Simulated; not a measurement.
Start of a relaxation of zinc blende BeSe, (111) cell, strained to BeS (held in plane at the lattice of BeS):

```xyz
6
Lattice="3.4479 0.0000 0.0000 -1.7239 2.9860 0.0000 0.0000 0.0000 9.3595" Properties=species:S:1:pos:R:3 pbc="T T T"
Be     0.0000     0.0000     0.0000
Se     0.0000     0.0000     2.3399
Be     0.0000     1.9906     3.1198
Se     0.0000     1.9906     5.4597
Be     1.7240     0.9953     6.2397
Se     1.7240     0.9953     8.5796
```

These are PBE (plane waves to 420 eV, PAW) values and carry that method's errors. No spin–orbit coupling. Its k-point mesh 12×12×4, Fermi–Dirac width 0.01 eV.

Held fixed: cell quantities a, b, angles; free forces relaxed under 0.01 eV/Å.

Question: What does it relax into, and how much energy is released?

Answer: The energy falls by 0.072 eV, and the end has space group R3m, which the start had and the run cannot lower.

```xyz
6
Lattice="3.4479 0.0000 0.0000 -1.7239 2.9860 0.0000 0.0000 0.0000 9.1802" Properties=species:S:1:pos:R:3 pbc="T T T"
Be     0.0000     0.0000     0.0310
Se     0.0000     0.0000     2.2640
Be     0.0000     1.9906     3.0911
Se     0.0000     1.9906     5.3241
Be     1.7239     0.9953     6.1511
Se     1.7239     0.9953     8.3841
```
